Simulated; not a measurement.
Consider the energy of one form of HfBN over another. The value is E(A) − E(B), in meV per atom.

A: HfBN (P6₃/mmc), 6 atoms in the cell; this is a structure built by hand that this text hasn't matched to a measured one; metallic (partly filled levels) with PBE, k-point mesh 18×18×6 on the run's own vectors.
```xyz
6
Lattice="3.1951 0.0000 0.0000 -1.5976 2.7671 0.0000 0.0000 0.0000 6.8514" Properties=species:S:1:pos:R:3 pbc="T T T"
Hf     0.0000     0.0000     0.0000
B      0.0000     1.8447     1.7128
N      1.5976     0.9224     1.7128
Hf     0.0000     0.0000     3.4257
N      0.0000     1.8447     5.1385
B      1.5976     0.9224     5.1385
```

B: HfBN (P-6m2), 3 atoms in the cell; this is a structure built by hand that this text hasn't matched to a measured one; metallic (partly filled levels) with PBE, k-point mesh 18×18×10 on the run's own vectors.
```
HfBN
1.0
    2.64527     0.00000     0.00000
   -1.32264     2.29087     0.00000
    0.00000     0.00000     7.85282
Hf B N
1 1 1
Direct
  0.00000   0.00000   0.00000
  0.33333   0.66667   0.50000
  0.66667   0.33333   0.50000
```

All numbers come from an electronic-structure code, plane waves with PAW, the program's default PAW set, cutoff 420 eV, 500 eV for r2SCAN. The structures are at rest with PBE; other levels are single points on them, but for the rows marked own geometry. Neutral cells; Fermi-Dirac smearing of at most 0.05 eV in the solids, energies taken to zero width. The lattices are those relaxed with PBE, so at other levels the solids can be strained, which adds to the spread. A dispersion term (D3(BJ), or D4 for r2SCAN) was computed beside these levels and is taken off wherever the name lacks it. Nuclei at rest; no vibrational terms. Symmetry fixes every atom's place within both cells, so only the lattices could relax, and either form may be a saddle point rather than a minimum. No structure search was made; lower ones may exist. Spin-orbit coupling is left out.

Levels: PBE, PBE+D3(BJ), LDA, r2SCAN, r2SCAN+D4, r2SCAN (own geometry).

### Question
Which lies lower at each level?

### Answer
HfBN (P-6m2) (B): PBE (52), r2SCAN (70), r2SCAN+D4 (31), r2SCAN (own geometry) (71); HfBN (P6₃/mmc) (A): PBE+D3(BJ) (-69); too close to call: LDA (2) (values in meV/atom; within 4 meV/atom of zero counts as too close to call). The levels span 140 meV/atom, from PBE+D3(BJ) (-69) to r2SCAN (own geometry) (71). They disagree on the sign.
